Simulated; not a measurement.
Pressure series in CsPbCl3

Consider CsPbCl$_{3}$ in the cubic perovskite structure (space group Pm-3m, No. 221; a = 5.6188 Å).

Cell and atoms are relaxed at each pressure.

The values are results of Kohn–Sham DFT with the PBEsol functional, run with PAW and 420 eV plane waves, no spin-orbit coupling, not measurements.

```json
[
 {"pressure (GPa)": "-2", "volume per atom (Å³/atom)": "39.272"},
 {"pressure (GPa)": "-1", "volume per atom (Å³/atom)": "37.085"},
 {"pressure (GPa)": "0", "volume per atom (Å³/atom)": "35.477"},
 {"pressure (GPa)": "1.8", "volume per atom (Å³/atom)": "33.342"},
 {"pressure (GPa)": "9", "volume per atom (Å³/atom)": "28.571"},
 {"pressure (GPa)": "18", "volume per atom (Å³/atom)": "?"},
 {"pressure (GPa)": "30", "volume per atom (Å³/atom)": "22.884"},
 {"pressure (GPa)": "45", "volume per atom (Å³/atom)": "20.787"},
 {"pressure (GPa)": "60", "volume per atom (Å³/atom)": "19.263"}
]
```

**Question.** Fit the third-order Birch–Murnaghan form P(V) = (3B₀/2)[(V₀/V)^(7/3) − (V₀/V)^(5/3)]·[1 + (3/4)(B₀′ − 4)((V₀/V)^(2/3) − 1)] (squares taken in P) to the rows shown and predict the withheld row.

**Answer.** Least squares on the printed values gives V₀ = 35.509 Å³/atom, B₀ = 27.0 GPa, B₀′ = 4.2; this predicts 25.476 Å³/atom, and the run gives 25.419 Å³/atom, 0.057 lower.

The mesh was chosen for an insulator and is coarse for the gapless case. Load acts through the strain it causes; cell and atoms are relaxed under it. Whether these cells are dynamically stable was not tested. No other phases were tried under pressure. The final runs are not spin-polarised. Many cubic perovskites are stable only at high temperature; tilts and polar distortions were not tested. This is not the structure that CsPbCl3 has at room temperature and ambient pressure.
